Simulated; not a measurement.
Surface: Si(100) surface of dimers buckled in the p(2x2) pattern, one row of 4 dimers, 5 layers, bottom layer H-capped and fixed; cell 7.7 x 15.3 Å; about 6 Å thick over the host's atoms, 24 atoms held; the lower dihydride is canted and the layers over it are shifted sideways by a few tenths of an Å, alike in all states. The numbers are results of PBE-D3(BJ) (plane waves to 420 eV, PAW), not measurements. k mesh 2 x 1 x 1. The slab states were run without spin polarisation. Results hold for this slab, coverage and mesh. All energies are electronic energies at 0 K, without vibrations. Each state was relaxed from one prepared geometry.

One NH3 a cell is brought to Si(100) with buckled dimers. Relaxed result near the molecule:

```
atom    x (Å)  y (Å)  z (Å)
------  -----  -----  -----
Si(30)  3.931  8.307  7.390
N(a0)   4.891  8.270  9.115
H(a1)   4.630  9.077  9.696
H(a2)   4.676  7.405  9.628
H(a3)   5.910  8.302  8.965
```

Question: What is the adsorption energy against the free NH3 and the slab before, and how much of it is dispersion?

Answer: -1.50 eV (negative: bound); the D3 term gives -0.17 eV of it. Bonds to the surface: Si(30)-N(a0) 1.98 Å.
